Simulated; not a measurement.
Take Ge₂Sb₂Te₅ (space group P-3m1, No. 164; a = 4.2236 Å, c = 16.8718 Å) as the base. Axes: x lies along a and z along c of the hexagonal cell.

Method: PBEsol (PAW; 420 eV plane waves; without spin-orbit coupling), earlier PAW set.

Before the change:

* **Shortest interatomic distance**: 294.8 pm
* **Pressure**: 0.00 GPa

Now apply this change: the cell is compressed by 0.59 % along x with no lateral relaxation; the atoms relax in the strained cell.

What happens to the energy relative to the base?

The energy is nearly the same.

How does this affect the shortest interatomic distance?

The shortest interatomic distance decreases by 0.7 pm (294.8 pm → 294.1 pm).

Predict the new largest internal atomic displacement.

The largest internal atomic displacement is 0.014 Å.

Predict the new pressure.

The pressure (mean of the normal stresses, compression positive) goes from zero to 0.27 GPa.

Whether these cells are dynamically stable was not tested.
